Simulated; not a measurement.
# Fluorographene (1×1) on graphane (1×1), started at antiparallel, no shift, twisted by 180.0° (facing F atop H, held by symmetry; layers strained to one cell)

The numbers are results of PBE+D3(BJ) (plane waves to 420 eV, PAW), not measurements. Spin–orbit coupling is left out; PBE gaps are too small against experiment. Its k-point mesh 15×15×1, Fermi–Dirac width 0.01 eV. A dipole correction is on.

* **gap between facing atomic planes**: 2.61 Å
* **step of the vacuum level across the stack (top less bottom)**: -0.06 eV
* **in-plane strain of fluorographene against the same sheet relaxed alone**: -2.5 %
* **interaction energy of the frozen layers**: -8.7 meV/Å²
* **interaction energy without the D3 term at this geometry**: +1.0 meV/Å²
* **PBE gap over the mesh and listed points off it**: 0.19 eV, direct
* **valence and conduction edges under the vacuum level of the lower face**: 4.72 and 4.54 eV
* **valence and conduction offsets, upper less lower, from the shift of the potential inside the sheets**: -2.93 and -3.27 eV
* **pair of offsets from the separate layers' vacuum levels**: -2.89 and -3.22 eV
* **alignment**: type II (staggered)

```yaml
crystal:
  lattice:
    - [2.53281, 0.00000, 0.00000]
    - [-1.26641, 2.19348, 0.00000]
    - [0.00000, 0.00000, 26.33500]
  atoms:
    - { symbol: C, position: [0.33333, 0.66667, 0.38120] }
    - { symbol: C, position: [0.66667, 0.33333, 0.39861] }
    - { symbol: H, position: [0.33333, 0.66667, 0.33910] }
    - { symbol: H, position: [0.66667, 0.33333, 0.44068] }
    - { symbol: C, position: [0.66667, 0.33333, 0.59198] }
    - { symbol: C, position: [0.33333, 0.66667, 0.61080] }
    - { symbol: F, position: [0.66667, 0.33333, 0.53987] }
    - { symbol: F, position: [0.33333, 0.66667, 0.66289] }
```
